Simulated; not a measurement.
Bulk modulus B0 (GPa) of solids drawn from the class of intermetallic compounds, at two levels: r²SCAN (plane waves, PAW), and HSE06 (plane waves, PAW).

| solid | r²SCAN | HSE06 | shift (%) |
|---|---|---|---|
| fluorite AuAl₂ | 118 | 114 | -3.4 |
| L1₂ (Cu3Au-type) Ni₃Fe | 211 | 186 | -11.8 |
| CsCl-type PdIn | 133 | 129 | -3.0 |
| L1₂ (Cu3Au-type) Ni₃Al | 202 | 179 | -11.4 |
| fluorite PtAl₂ | 142 | 140 | -1.4 |
| L1₂ (Cu3Au-type) Al₃Sc | 94.0 | 91.7 | -2.4 |

The shifts run from -11.8 % to -1.4 %, with a median of -3.2 %.

Over all 6 rows HSE06 is the larger in 0.

The program's runs of these crystals have no spin polarisation, but for L1₂ (Cu3Au-type) Ni3Fe, L1₂ (Cu3Au-type) Ni3Al. A magnetic state wasn't tried for CsCl-type PdIn, fluorite PtAl2, L1₂ (Cu3Au-type) Al3Sc with meta-GGA or hybrid levels, which favour moments.

Density-functional runs with spin start from parallel moments for L1₂ (Cu3Au-type) Ni3Fe, parallel moments for L1₂ (Cu3Au-type) Ni3Al.

Spin–orbit coupling is left out, also for the solids with elements from indium on (fluorite AuAl2, CsCl-type PdIn, fluorite PtAl2); its size isn't shown.

Each level is taken at its own relaxed cell. The program's density-functional and Hartree–Fock values are scalar-relativistic unless marked +SOC, with PAW data made under PBE.
